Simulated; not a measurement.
The reference is AlP in the zinc blende structure (space group F-43m, No. 216; a = 5.479 Å). Axes: x, y, z lie along the cube axes.

Computed with Kohn–Sham DFT with the r2SCAN functional, run with PAW and 500 eV plane waves, without spin-orbit coupling.

Base values:

| Item | Value |
|---|---|
| Pressure | 0.00 GPa |
| Valence-band top at Γ | 0.00, 0.00, 0.00 eV |

Modification: biaxial strain −0.70 %, plane normal [110], relaxed out of plane (Cartesian); in-plane vectors clamped, the third vector and the atoms free.

Q: What happens to the pressure, valence-band top at Γ, energy relative to the base and out-of-plane strain?

A: The pressure (mean of the normal stresses, compression positive) goes from zero to 0.89 GPa; the valence-band top at Γ (three highest levels, from the VBM) goes from 0.00, 0.00, 0.00 eV to 0.00, -0.02, -0.10 eV; the energy rises by 1.2 meV/atom; the out-of-plane strain comes out as +0.44 %.

The levels and masses belong to the bands next to the band gap. Stability against distortions was not tested.
